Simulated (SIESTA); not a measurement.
Short convergence ladders for LaO2 (Pm, 6 atoms in the cell)

```
CELL_PARAMETERS angstrom
      4.32003     0.00000     0.00000
      0.00000     3.94590     0.00000
     -1.10215     0.00000     6.28707
ATOMIC_POSITIONS crystal
  La 0.80673 0.75000 0.20741
  La 0.19530 0.25000 0.80054
  O  0.17309 0.75000 0.54551
  O  0.82691 0.25000 0.45449
  O  0.25542 0.75000 0.03086
  O  0.74458 0.25000 0.96914
```

Base method: GGA PBEsol, numerical atomic orbitals DZP, PseudoDojo PBEsol standard norm-conserving potentials (rewritten from UPF to PSML) run with SIESTA.

Base settings: XC.functional = GGA; XC.authors = PBEsol; potentials = PseudoDojo PBEsol standard; PAO.BasisSize = DZP; PAO.EnergyShift = 0.005 Ry; MeshCutoff = 300 Ry; kgrid.MonkhorstPack = 4 4 3; OccupationFunction = MP; OccupationMPOrder = 0; ElectronicTemperature = 0.1 eV.

**Shifted k-point meshes**

Only quantities that move along the ladder and can be compared are tabulated.

| kgrid.MonkhorstPack | free energy less the last step's (meV/atom) | pressure (GPa) | largest difference of a force vector from the last step's (eV/Å) |
|---|---|---|---|
| 2 2 1 shifted by 0.5 0.5 0.5 | -47.12 | -1.36 | 0.343 |
| 2 3 2 shifted by 0.5 0.5 0.5 | -5.52 | -0.84 | 0.089 |
| 4 4 3 shifted by 0.5 0.5 0.5 | -0.42 | -0.88 | 0.057 |
| 5 5 3 shifted by 0.5 0.5 0.5 | 0.46 | -0.81 | 0.021 |
| 8 9 6 shifted by 0.5 0.5 0.5 | 0.00 | -0.84 | 0.000 |

Coarsest kgrid.MonkhorstPack that holds the free energy within 2 meV/atom of the last step, with all finer ones: 4 4 3 shifted by 0.5 0.5 0.5; the step before is off by 5.5 meV/atom.

Coarsest kgrid.MonkhorstPack that holds the forces within 0.01 eV/Å: not settled: the last two steps still differ by 0.021 eV/Å, over half the tolerance, so the ladder does not show it.

Coarsest kgrid.MonkhorstPack that holds the pressure within 0.1 GPa of the last step, with all finer ones: 2 3 2 shifted by 0.5 0.5 0.5; the step before is off by 0.52 GPa.

**The k-point mesh at a smearing width of 0.3 eV**

In this ladder: ElectronicTemperature = 0.3 eV.

Only quantities that move along the ladder and can be compared are tabulated.

```tsv
kgrid.MonkhorstPack	pressure (GPa)	largest difference of a force vector from the last step's (eV/Å)
3 3 2	-0.73	0.083
5 5 4	-0.65	0.004
7 8 5	-0.65	0.000
9 9 6	-0.65	0.000
```

Coarsest kgrid.MonkhorstPack that holds the pressure within 0.05 GPa of the last step, with all finer ones: 5 5 4; the step before is off by 0.08 GPa.

Coarsest kgrid.MonkhorstPack that holds the forces within 0.005 eV/Å of the last step, with all finer ones: 5 5 4; the step before is off by 0.083 eV/Å.

On the base run: the starting cell comes from a database of computed structures (which also holds hypothetical and non-ambient phases and stackings), without a prior relaxation at this level. Its lattice was rescaled by up to half a per cent. One atom was moved a little off its site on purpose. Values carry the incompleteness of an atom-centred basis. Without a gap this mesh is coarse (it stands for a supercell whose shortest vector is 16 Å).
